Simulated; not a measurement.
The parent structure is YN in the rock salt structure (space group Fm-3m, No. 225; a = 4.856 Å).

The other end (x = 1) is RbN in the rock salt structure (space group Fm-3m, No. 225; ferromagnetic; a hypothetical phase, not in the database extracts checked): 25.82 Å³/atom, gap zero; this end may not be an ambient phase.

Computed with PBEsol (plane waves to 420 eV, PAW, scalar-relativistic without spin-orbit coupling).

For the base:

| Quantity | Value |
|---|---|
| Magnetic state | not spin-polarised |
| Band gap | 0.08 eV |
| Largest site moment | 0.00 μB |

The change: Rb replaces 75.0 % of the Y, ordered in a cell of 8 atoms (starting symmetry Pmmm) and fully relaxed.

Tabulated Pauling electronegativity and covalent radius: Y 1.22, 1.90 Å; Rb 0.82, 2.20 Å.

Starting cell:

```xyz
8
Lattice="0.0000 -2.8416 -2.8416 -5.6831 0.0000 0.0000 0.0000 5.6831 -5.6831" Properties=species:S:1:pos:R:3 pbc="T T T"
N      0.0000     0.0000     0.0000
N     -2.8416     2.8416    -5.6831
N      0.0000     2.8416    -2.8416
N     -2.8416     0.0000    -2.8416
Rb    -2.8416     5.6831    -5.6831
Rb     0.0000     2.8416    -5.6831
Y     -2.8416     2.8416    -2.8416
Rb     0.0000     0.0000    -2.8416
```

Question: How does this affect the magnetic state, band gap, largest site moment and mixing energy?

Answer: The magnetic state goes from not spin-polarised to ferromagnetic; the band gap becomes zero (base: 0.08 eV); the largest site moment goes from zero to 0.35 μB; the mixing energy is -0.38 eV/atom (to 0.01 eV only: unlike meshes or grids) (against an end that may be hypothetical).

Other magnetic orders, which the real material may have, were not ruled out. These are small ordered cells, not random alloys; other orderings at the same x differ. Whether these cells are dynamically stable was not tested. On relaxation the cell left the rock salt structure: two of its four N atoms paired into an N–N unit with a bond of 1.21 Å. The mixing energy therefore includes the formation of this bond and is not that of Y and Rb mixing on a rock salt lattice, and the moments and zero gap also belong to this new structure. A zero or small gap of YN can be the functional's error rather than a property of the material.

The program is a quantum-chemistry and plane-wave code.
